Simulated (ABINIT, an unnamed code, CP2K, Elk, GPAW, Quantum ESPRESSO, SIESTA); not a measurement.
Code comparison for ZnO (P6_3mc, 4 atoms in the cell)

Self-consistent single point.

```yaml
crystal:
  lattice:
    - [3.16451, 0.00000, 0.00000]
    - [-1.58225, 2.74055, 0.00000]
    - [0.00000, 0.00000, 5.10456]
  atoms:
    - { symbol: Zn, position: [0.66667, 0.33333, 0.50059] }
    - { symbol: Zn, position: [0.33333, 0.66667, 0.00059] }
    - { symbol: O, position: [0.66667, 0.33333, 0.87972] }
    - { symbol: O, position: [0.33333, 0.66667, 0.37972] }
```

Shared settings, as the unnamed code writes them: kpoints.mp_grid.grid = 10 10 5; scf.occupations.method = fixed. Potentials and cutoffs stand in the table.

| code | model | pressure (GPa) | largest force (eV/Å) | gap on the mesh (eV) | cutoff |
|---|---|---|---|---|---|
| unnamed code | LDA (PW92), default PAW files made with PBE | 3.03 | 0.006 | 0.839 | 420 eV |
| ABINIT | LDA (PW92), PAW (JTH v2.0 LDA PAW) | 3.06 | 0.006 | 0.832 | 816 eV |
| Elk | LDA (PW92), all-electron FP-LAPW, Elk's shipped species files, LAPW+lo basis | – | – | 0.854 | rgkmax 8 |
| GPAW | LDA (Perdew-Wang 92), GPAW PAW datasets LDA (gpaw-data 1.0.1) | – | 0.007 | 0.834 | 950 eV |
| SIESTA | LDA PW92, numerical atomic orbitals DZP, PseudoDojo LDA standard norm-conserving potentials (rewritten from UPF to PSML) | -1.96 | 0.060 | 1.194 | grid 350 Ry |
| Quantum ESPRESSO | LDA (PZ), PSlibrary PAW (LDA) pseudopotentials | 3.13 | 0.007 | 0.811 | 55 Ry |
| CP2K | LDA (Pade form), GPW, DZVP-MOLOPT-SR-GTH basis, GTH-PADE potentials (GTH_POTENTIALS) | 6.86 | 0.016 | 0.804 | grid 600 Ry |

A dash marks a value that a program does not give, or that is left out as unsure.

Gaps are read on the mesh.

The spread over the programs that give each value: pressure within 8.82 GPa; largest force within 0.054 eV/Å; gap on the mesh within 0.390 eV.

SIESTA and CP2K use small atom-centred bases, whose incompleteness enters pressures, forces and empty levels differently from a plane-wave cutoff. Elk treats all electrons, but the usual bases taken here (sphere radii, linearisation, local orbitals, empty states) were not tested for convergence, so the values are no reference for the others. The unnamed code's pressure is given at a fixed set of plane waves, as the other plane-wave codes print theirs; with its correction for the finite basis it is 3.99 GPa (the shift of 0.96 GPa shows how far the cutoff is from converged). The pressure of GPAW is left out: its cutoff lies under the one at which its stress was checked. The same LDA comes in different parametrisations, which differ slightly. In the pressure, SIESTA (by 5.02) and CP2K (by 3.81) lie more than 1 GPa from the median of the plane-wave programs. In the gap, SIESTA (by 0.362) lies more than 0.12 eV from the median of the plane-wave programs.

The starting cell comes from a database of computed structures (which also holds hypothetical and non-ambient phases and stackings), without a prior relaxation at this level. Its lattice was rescaled by a random factor within 2.5 % of one.

Left out of this page: FLEUR (with a known weakness of the program).

Keys are those of the unnamed code.
